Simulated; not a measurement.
System: interstitial Cu in Ta3N5 (Cmcm) (charge state +1). The step: a direct jump of one Cu atom; the atom moves 2.23 Å along (0.00, 0.00, 0.22) of the unit cell; the moving atom starts with neighbours 2 N at 1.95, N at 2.16 Å and ends with 2 N at 1.95, N at 2.16 Å. DFT values are from the program (plane-wave PAW, 420 eV unless said) in a cell of 96 host sites, spin-restricted, static, with no finite-size correction. The charge state is imposed; whether it is stable for some Fermi level was not computed. Sites that were not tried may lie lower. For the PBE band: the check of the saddle point's order was inconclusive, and it lies on a symmetry element of the cell, where a band can be held.

```tsv
Level	Forward barrier (eV)	Cost of the band or of the saddle's single point
CHGNet universal potential (has no charge state), its own band	0.16	-
PBE, the Γ point alone, band relaxed	0.39	around 70 core-minutes (rough)
PBE, a 2×2×2 k-point mesh shifted by half a step, same geometries	0.34	around 9 core-minutes (rough)
r2SCAN at 500 eV, the Γ point alone, same geometries	0.41	around 3 core-minutes (rough)
```

The program is a quantum-chemistry and plane-wave code.
